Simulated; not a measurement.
Worked example: zone-centre phonon calculation of AgBr (Fm-3m, 2 atoms in the cell).

Method: PBE (plane waves, PAW).

```yaml
crystal:
  lattice:
    - [0.00000, 2.89365, 2.89365]
    - [2.89365, 0.00000, 2.89365]
    - [2.89365, 2.89365, 0.00000]
  atoms:
    - { symbol: Ag, position: [0.00000, 0.00000, 0.00000] }
    - { symbol: Br, position: [0.50000, 0.50000, 0.50000] }
```

Reference input (self-consistent single point, DFT, PBE, plane waves, default PAW files): basis.ecutwfc = 30.9 Ry; kpoints.mp_grid.grid = 7 7 7; hamiltonian.xc = pbe; hamiltonian.pseudopotentials = {kind: paw} (the program's default PAW files); scf.occupations.method = fermi_dirac; scf.occupations.width = 0.0007 Ry. This run's input differs from it in these lines:

Input:
```diff
@@ -13,3 +13,3 @@
   mp_grid:
-    grid: [7, 7, 7]
+    grid: [12, 12, 12]
 hamiltonian:
@@ -20,8 +20,8 @@
   occupations:
-    method: fermi_dirac
-    width: 0.0007 Ry
-output:
-  forces: true
-  eigenvalues: true
-  stress: true
+    method: fixed
+phonons:
+  method: dfpt
+  qmesh: [2, 2, 2]
+  dielectric: true
+  rigid_motions: translations
```

Log, with long lists cut:

```
SCF iter   1: F=—  HF=-10374.359872 eV  |F-HF|=—  |Δ(HF+E_count)|=         —  Δρ=3.39e-4  dr2=3.82e-5  ethr=1.77e-3  ⟨swp⟩=5.0  Hψ=11498  notcnv=0  defer=312
all-band conjugate gradients solve this SCF's bands
preconditioner: auto → none
SCF iter   2: F=—  HF=-10374.361553 eV  |F-HF|=—  |Δ(HF+E_count)|=   1.68e-3  Δρ=2.40e-4  dr2=1.49e-5  ethr=1.47e-7  ⟨swp⟩=4.5  Hψ=9090  notcnv=0  defer=325
SCF iter   3: F=—  HF=-10374.361578 eV  |F-HF|=—  |Δ(HF+E_count)|=   2.55e-5  Δρ=1.16e-4  dr2=4.65e-6  ethr=5.71e-8  ⟨swp⟩=2.0  Hψ=4806  notcnv=0  defer=319
SCF iter   4: F=—  HF=-10374.361569 eV  |F-HF|=—  |Δ(HF+E_count)|=   9.48e-6  Δρ=3.59e-5  dr2=2.10e-7  ethr=1.79e-8  ⟨swp⟩=2.0  Hψ=4070  notcnv=0  defer=108
SCF iter   5: F=—  HF=-10374.361593 eV  |F-HF|=—  |Δ(HF+E_count)|=   2.37e-5  Δρ=8.46e-6  dr2=2.94e-8  ethr=8.06e-10  ⟨swp⟩=2.0  Hψ=4290  notcnv=0  defer=2
SCF iter   6: F=—  HF=-10374.361593 eV  |F-HF|=—  |Δ(HF+E_count)|=   6.82e-9  Δρ=2.23e-6  dr2=1.95e-9  ethr=1.13e-10  ⟨swp⟩=2.1  Hψ=3970  notcnv=0  defer=2
SCF iter   7: F=-10374.361593 eV  HF=-10374.361593 eV  |F-HF|=7.28e-12  |Δ(HF+E_count)|=   2.41e-9  Δρ=1.44e-7  dr2=5.30e-12  ethr=1.00e-12  ⟨swp⟩=7.3  Hψ=18067  notcnv=0
SCF 1 converged in 7 iterations: F = -10374.361593 eV  dr2 = 5.30e-12
DFPT response loops at Γ: preconditioner auto → none (the input reference at scf.mixing.eps_inf says where Resta's filter doesn't serve); β = 0.50 …
── the response to a field inside a basis, on 12×12×12 k-points: an SCF that follows is theirs, and a resumed run solves both again ──
Crystal: 2 atoms, lattice volume = 48.459 Å³
Bands: 14, of which v1, the nominal top of the filled ones, is band 13 counted from 1 (12 counted from 0)
k-points: 182 of 1728 (irreducible under 12 space group operations)
Initial density: handed on by an earlier stage of this run
Initial wavefunctions: pseudopotential atomic-orbital guess (no wavefunctions were taken with the density)
Eigensolver: Dense (182 Hₖ)
   [... lines left out ...]
Free energy (F): -10374.361593 eV
Fermi energy:    7.800029 eV
   [... lines left out ...]
  largest difference from the sums on the solved wave vectors: F 6.92e-2 eV, S 1.01e-4 and C_V 3.23e-5 eV/K
  zero-point energy: 0.025897 eV/cell   skipped modes (ω ≤ 0): 3   left out of the sums: 8.57e-5 of the cell's modes …
```

The run's two self-consistent cycles took 11 iterations in all, 7 of them in the first. 

Summary of the result:
* **Free energy E − TS (on the zero of these files)**: -10374.3616 eV
* **Top of the valence band (on the code's own zero)**: 7.80 eV
* **Gap on the k-point mesh**: 0.68 eV
* **Zone-centre frequencies (cm⁻¹; negative means imaginary)**: 0, 0, 0, 78, 78, 78
* **ε∞ at this k-point mesh, which may be far from converged in small-gap cells (xx, yy, zz)**: 6.03, 6.03, 6.03
* **Born charges at this mesh (mean of the diagonal, e)**: Ag 1.53, Br -1.53

The starting cell has typed, rounded lattice constants, without a prior relaxation at this level. Its lattice was rescaled by up to half a per cent. The frequencies listed for the zone centre hold no LO-TO term.

Cost on one core of a shared machine: roughly 4 min.
